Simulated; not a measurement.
A periodic model of amorphous Si₄₅C₂₇N₂₄: The frame is taken from the quench, at a set temperature of 300 K (mean kinetic temperature of the stretch 388 K), run with the CHGNet potential and a short-range wall. N atoms were pushed apart under 1.9 Å during the dynamics, to hinder bonds among them. The volume is set by the preparation, not predicted. It is a model cell: composition and starting density were chosen by hand, and all elements were melted together. Levels lie close to the Fermi energy in this frame, and no moments were tried. The stretch lasted under a few ps.

```xyz
96
Lattice="10.8294 0.0000 0.0000 0.0000 10.8294 0.0000 0.0000 0.0000 10.8294" Properties=species:S:1:pos:R:3 pbc="T T T"
Si     9.7918     8.0574     4.4174
Si     9.0601    10.0077    10.0255
Si     1.6951     6.0830     6.9844
Si     4.1229     4.2640     7.9883
Si     6.8015     1.4123     3.5780
Si     6.8276     3.6360     4.2299
Si     2.6026     0.5640     9.7010
Si     6.7700     5.9219     5.4432
Si     4.0882     0.0451     1.9753
Si     9.5606     2.7693     5.2268
Si     4.9427     6.2126     1.8152
Si     4.3459     8.2291     5.7718
Si     0.5508    10.3406     7.7974
Si     6.3453     0.8682     1.3627
Si     0.3439     4.8664     8.5865
Si     6.6222     8.5182     0.9898
Si     1.2686     4.3614     5.6461
Si     0.8277     3.3300     2.0486
Si     2.7003     1.0746     6.6955
Si     7.2750     4.4626     7.2735
Si     5.3050     0.7916     8.3853
Si     8.2649     1.7157     0.1982
Si     0.6318     5.5546     3.7771
Si     7.7298     5.0798     0.8812
Si     4.3378     9.6210    10.4539
Si     9.4704     7.6181     1.2019
Si     9.2468     0.3978     7.0834
Si     1.9433     7.9984     8.0386
Si    10.1866    10.6751     3.8588
Si     9.8235     6.0851     5.8843
Si     1.0351     8.8224    10.2790
Si     7.6954     6.3567     2.7298
Si     7.9953     7.2740     9.9603
Si     9.7056     2.1243     2.6100
Si     4.0478     3.2864     3.5020
Si     3.6833    10.1586     4.0363
Si     9.1824     2.6435     7.4917
Si    10.3363     3.4495    10.3991
Si     5.7298     4.3172    10.0288
Si     1.7136     1.6350     4.2229
Si     6.0447     6.8192     7.7214
Si     0.8009     6.1968     0.7269
Si     5.1914    10.5826     5.6967
Si     2.6851     4.3021    10.2422
Si     1.5758     9.2044     5.2354
C      6.0457     7.1648    10.5491
C      2.3008     4.7908     8.4419
C      2.4850     2.3558     2.6706
C      1.3114     2.9724     0.2016
C      8.3792     8.7493     0.2614
C      5.8273     5.0864     8.3414
C      2.8632     1.4093     1.4593
C      9.1148     5.9713    10.7503
C      8.8045    10.3868     5.4177
C      2.7157     5.8699     0.3735
C      6.1046     3.9809     5.8912
C      2.3284     2.7494     5.7647
C      9.6533     0.3724     2.0477
C      9.3561     0.3187     0.6902
C      4.6767     7.6667     8.4365
C      5.9480     5.7541     0.2150
C      8.3165     2.6702     3.8276
C     10.4773     5.3761    10.3625
C      4.9418     7.9670     9.8090
C      5.5523    10.0400     1.0102
C      4.7016     3.7536     6.2224
C     10.7135     1.6289     4.2224
C      3.7323     8.1432     7.5155
C      8.0118    10.5696     8.4905
C      2.1073     1.6977     0.2066
C      3.7054     3.1988     5.3900
C      2.3624     0.1022     5.0393
N      4.2534     3.5025     9.5370
N      8.1585     5.8325     6.5268
N      0.9923     8.9547     6.7967
N      5.6185     6.9772     6.0492
N      0.3301     9.1263     3.9625
N      4.4516     0.8739     6.8504
N     10.6878     9.7053     9.4708
N      1.9802     0.5092     8.0439
N      8.5515     9.1870     5.3024
N      6.2473     7.3818     2.2505
N      3.1875     8.4349     4.6388
N      9.0229     7.4603     2.9026
N      3.4700     6.5903     1.0370
N     10.6948     6.0721     7.3665
N      0.3763     7.8607     0.7900
N      6.8630     0.2233     8.6121
N      4.2629     0.1462     9.5085
N      2.4759     9.6972    10.4534
N      7.1058     5.3311     3.8766
N     10.3901     4.4636     4.9348
N      0.5999     5.1259     2.1979
N     10.3634     3.2873     8.6667
N      9.1198     3.0754     0.8615
N      5.5662     2.7097     3.3374
```

Level of theory: PBE, scalar-relativistic without spin-orbit coupling (plane waves to 420 eV, PAW). Sampling: the zone centre alone; Fermi-Dirac width 0.02 eV; no spin polarisation. One k-point is coarse where levels lie close to the Fermi energy, as here: forces can move by some tenths of an eV/Å on a denser mesh.

**Question.** What static pressure (without the ions' kinetic part) does the frame have on this sampling and cutoff?

**Answer.** 1.73 GPa

**Question.** Give the forces on the atoms.

**Answer.** 
```
atom     Fx     Fy     Fz
----  -----  -----  -----
Si1   -0.56  -1.36  -0.03
Si2    0.79   1.53   0.50
Si3    0.37  -0.90   1.24
Si4   -0.02   0.30  -1.09
Si5   -0.72  -2.41   0.13
Si6   -0.98   1.67  -0.54
Si7   -0.41  -2.07   0.32
Si8   -0.77  -1.32  -0.46
Si9    0.53   1.11  -0.69
Si10   1.48   0.59  -1.51
Si11   1.25  -1.42  -0.17
Si12   2.56  -0.31   3.66
Si13  -2.20  -0.41   0.70
Si14  -0.72  -0.40  -0.02
Si15  -0.65   0.96  -0.07
Si16  -0.88  -0.39  -0.25
Si17   1.95  -1.71  -1.92
Si18   1.81   0.43  -1.06
Si19   1.93   1.03  -3.79
Si20  -0.02  -2.69   0.98
Si21   1.69   0.15  -1.09
Si22  -1.23   0.78  -1.06
Si23   0.75   1.33   2.78
Si24   0.38  -1.48  -1.70
Si25  -0.17  -2.86   0.45
Si26   0.99   0.46  -0.86
Si27  -0.84  -0.73   1.16
Si28   0.85   0.69  -0.32
Si29  -0.26   1.39  -0.58
Si30  -1.29  -0.32   0.52
Si31   1.12  -1.43   0.11
Si32  -1.63   1.31  -1.05
Si33  -1.51  -0.34  -2.05
Si34   0.54   1.77   0.41
Si35  -2.88   0.66   0.48
Si36   0.16  -0.64   0.97
Si37  -0.84   1.60   0.96
Si38   1.25  -0.05   1.82
Si39   0.92  -0.55  -0.77
Si40  -0.20   0.48   1.62
Si41   1.44  -0.49   2.09
Si42   1.41  -2.39  -0.29
Si43   1.91   0.09  -0.82
Si44   0.50  -1.71  -1.28
Si45   1.42   1.01  -2.30
C46   -1.09   1.98  -1.13
C47   -0.89   0.55  -0.32
C48    1.01  -0.15  -0.85
C49   -0.09   0.66  -0.27
C50   -1.67  -1.97   1.11
C51    1.67   0.03  -0.62
C52   -2.41   1.19  -1.41
C53    0.09   1.21   0.21
C54    2.39   1.51  -1.82
C55   -2.78  -1.09  -0.54
C56    0.46   0.86  -0.45
C57   -0.06   0.08  -0.43
C58   -0.10  -0.27  -0.30
C59    0.08  -0.77   0.32
C60   -1.07   2.23   1.60
C61   -0.12   0.64   1.69
C62   -1.35  -0.55   0.39
C63    0.24  -1.32  -0.74
C64    0.74  -0.87  -0.33
C65   -0.25  -0.67  -0.28
C66   -1.72  -1.01  -0.10
C67    0.33  -0.70   0.96
C68   -0.17  -0.01   0.91
C69    3.81   0.46   0.38
C70    1.30   0.37   2.64
C71    0.71   1.79  -0.94
C72   -1.36   0.05   0.68
N73   -1.40  -0.78   2.40
N74   -0.70   0.00  -0.92
N75   -0.20   0.35   1.82
N76    0.06   0.77  -2.04
N77   -1.30   0.14   1.34
N78    0.36  -0.34   0.80
N79    0.33   1.11  -2.39
N80   -2.53  -0.64   2.73
N81   -0.51  -3.78   0.25
N82    1.23   0.18   2.51
N83   -2.67   0.80  -1.73
N84    0.58  -0.14  -0.06
N85    1.15   2.53   2.07
N86    0.76  -0.88   0.08
N87   -0.39   0.32   0.16
N88   -4.32   0.12  -0.16
N89    0.09   2.56  -0.98
N90    0.88   1.09   0.36
N91   -0.09   0.35   1.56
N92   -1.09   0.63   1.13
N93    0.33  -0.56  -2.96
N94   -0.73  -0.22  -1.24
N95   -0.46   0.76  -0.39
N96    3.70   0.41   0.20
```
(forces in eV/Å)
